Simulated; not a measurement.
ZnTe under load (space group I-4m2), r2SCAN with spin-orbit coupling, rigid bands. Condition of this run: uniaxial stress zz = -2 GPa (compression positive) (the target of the relaxation). Band gap 1.36 eV, N_c = 9.35e17 cm⁻³ and N_v = 4.48e18 cm⁻³ at 300 K, conductivity masses along z (a = (0.00, 3.01, 3.18) Å; b = (3.01, 0.00, 3.18) Å; c = (3.01, 3.01, 0.00) Å) of 0.112 mₑ (electrons) and 0.572 mₑ (holes). Take k_BT = 0.02585 eV.

A film of it is 3 nm thick, with its normal along the direction named. Estimate the confinement energies in an infinite well.

ħ²π²/(2m t²) = 0.376 eV·nm²/(m/mₑ × t²) gives 373 meV for electrons and 73.0 meV for holes, so the gap would widen to about 1.81 eV. Finite barriers and nonparabolic bands lower this, and with several valleys or bands the heaviest mass along the normal sets the lowest level, not this average.

Find the intrinsic carrier density and the intrinsic Fermi level.

n_i = √(N_c N_v) exp(−E_g/2k_BT) = 2.05e18 × exp(−26.30) = 7.7e6 cm⁻³. The level lies (k_BT/2) ln(N_v/N_c) = 20 meV from mid-gap (positive towards the conduction band). Each 0.1 eV added to the gap lowers n_i by a factor of 6.9.

What thermal injection velocity √(2k_BT/πm) limits a ballistic channel along the direction named?

1.61e7 cm/s for electrons and 7.11e6 cm/s for holes, a ratio of √(m_h/m_e) = 2.26, for dilute carriers.

Rigid bands with the computed gap; masses take one relaxation time for all states.
